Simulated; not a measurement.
Zn interstitial in an ordered model of crystalline InGaZnO4 (ordered Ga and Zn layers)

Method: PBE, PAW (plane waves to 420 eV). The supercell holds 189 host sites (3×3×1 repeats of a cell of 21 atoms), with a 2×2×1 Γ-centred k-point sampling for the final energies. Site at the start: void with 3O2Zn nearest. Energies of charged states are corrected for periodic images (point charge plus alignment at distant sites). Dielectric constants: PBE linear response of the host. Host gap at this level: 1.11 eV. Finite-size and sampling errors can reach tenths of an eV here. PBE underestimates the host's gap, which shifts levels and can delocalise carriers. Spin–orbit coupling is left out, which matters little for the band edges of this oxide. Each state is the lowest found from its start.

The name describes the start; the neighbours show where the atoms ended.

Charges with a result: +2, +1, 0. Others weren't obtained, and one of them could lie lower, also by skipping a charge.

```json
[
 {"charge": "+2", "moment (μB)": "not spin-polarised", "point group": "C3v", "largest move off a lattice site (Å)": "0.28", "neighbours of the last Zn atom of the defect at the end (Å)": "O 2.03, O 2.03, O 2.04", "image correction with alignment (eV)": "0.49"},
 {"charge": "+1*", "moment (μB)": "quenched", "point group": "C3v", "largest move off a lattice site (Å)": "0.28", "neighbours of the last Zn atom of the defect at the end (Å)": "O 2.04, O 2.04, O 2.04", "image correction with alignment (eV)": "–"},
 {"charge": "0*", "moment (μB)": "not spin-polarised", "point group": "C3v", "largest move off a lattice site (Å)": "0.27", "neighbours of the last Zn atom of the defect at the end (Å)": "O 2.04, O 2.05, O 2.05", "image correction with alignment (eV)": "–"}
]
```

* At this level the carrier isn't localised at the defect: at charge +1 electrons occupy the conduction band; at charge 0 electrons occupy the conduction band. Such a state is shallow or no state of the defect, and this cell gives it no level.

Point groups are those of the whole cell at tolerances of 0.03 and 0.1 Å ("near" where only the looser one holds); none is given for unsettled states.

Starting moments that weren't kept: charge +1 began with 1 μB and ended with 0.0.

Flagged in the runs: a doubtful potential alignment, a host whose relaxation on this sampling wasn't shown to rest, a strain field that reaches the edge of the cell.
